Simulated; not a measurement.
For Ni3Ge (Pm-3m, No. 221, 4 atoms in the cell; start mp-21008), PBE-D3(BJ) (PAW) gives:

| Quantity | Result |
|---|---|
| equilibrium lattice constant a | 3.536 Å |

Task: What does r²SCAN (PAW) give for the lattice constant?

Result: 
- lattice constant a: 3.534 Å (hardly moves)

Changes are worked out from the printed values.

Unless a cell is named, each level is at its own relaxed cell (PBE-D3(BJ) 11.05, r²SCAN 11.03 Å³/atom).

The crystal itself was run without spin with PBE-D3(BJ), r²SCAN; a magnetic state was not tried in these runs.

Caveats: the relaxation could not lower the start's symmetry, so the cell can be a saddle point above a distorted one (PBE-D3(BJ), r²SCAN). The program's density-functional and Hartree–Fock values are scalar-relativistic unless marked +SOC, with PAW data made under PBE.

A start named mp-… is a Materials Project structure, which need not be a measured phase.
